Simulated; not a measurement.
Subject: the energy of the reaction as written. Reaction: 18 cell B → cell A. The sign is products less reactants.

Cell A: a sheet of composition Au18, 18 atoms, oblique cell of 13.47 × 10.88 Å (127.4 Å²), symmetry P2/m, 0.0 Å thick under 16 Å of vacuum, in-plane vectors relaxed; planes from bottom to top: Au18, all atoms in one plane; a model cell, the close-packed sheet of cell B with two vacancies, relaxed; spin state with PBE: run without spin, k-point mesh 4×5×1.
```
CELL_PARAMETERS angstrom
     13.46851     0.00055     0.00000
     -5.38703     9.45710     0.00000
      0.00000     0.00000    16.00000
ATOMIC_POSITIONS crystal
  Au 0.00121 0.24535 0.50000
  Au 0.00059 0.50010 0.50000
  Au 0.00053 0.75570 0.50000
  Au 0.19672 0.00175 0.50000
  Au 0.20000 0.25000 0.50000
  Au 0.20328 0.49825 0.50000
  Au 0.20000 0.75000 0.50000
  Au 0.39941 0.99990 0.50000
  Au 0.39879 0.25465 0.50000
  Au 0.39947 0.74430 0.50000
  Au 0.60012 0.99883 0.50000
  Au 0.59944 0.25127 0.50000
  Au 0.59563 0.50039 0.50000
  Au 0.59795 0.74682 0.50000
  Au 0.80437 0.99961 0.50000
  Au 0.80056 0.24873 0.50000
  Au 0.79988 0.50117 0.50000
  Au 0.80205 0.75318 0.50000
```

Cell B: a sheet of composition Au, 1 atom, hexagonal cell of 2.74 Å (6.5 Å²), symmetry P6/mmm, 0.0 Å thick under 16 Å of vacuum, in-plane vectors relaxed; planes from bottom to top: Au; a model cell; spin state with PBE: run without spin, k-point mesh 30×30×1.
```
Au
1.0
    2.74000     0.00000     0.00000
   -1.37000     2.37291     0.00000
    0.00000     0.00000    16.00000
Au
1
Cartesian
  0.00000   0.00000   8.00000
```

All numbers come from an electronic-structure code, plane waves with PAW, its PAW set soft_1, cutoff 420 eV, 500 eV for r2SCAN. The structures are at rest with PBE; other levels are single points on them. Neutral cells; Fermi-Dirac smearing of at most 0.10 eV in the solids, energies taken to zero width. The lattices are those relaxed with PBE, so at other levels the solids can be strained, which adds to the spread. Larger cells are relaxed on a coarser mesh till forces fall under 0.03 eV/Å, which some starts already meet. A dispersion term (D3(BJ), or D4 for r2SCAN) was computed beside these levels and is taken off wherever the name lacks it. Nuclei at rest; no vibrational terms. Cells are local rest points, mostly with their start's symmetry. Spin-orbit coupling is left out. The cells' k-point meshes differ in density, so the last digit is unsettled. Cell A has symmetry P2/m and got no random move, so less symmetric positions, which may lie lower, weren't tried.

Question: Predict the value from r2SCAN.

Answer: 3.07 eV, for 18 cell B → cell A.

Question: List the value at the remaining levels and say how far they part.

Answer: 
```tsv
Functional	value (eV)	less r2SCAN
PBE	2.72	-0.35
```

The levels span 0.35 eV, from PBE (2.72) to r2SCAN (3.07).
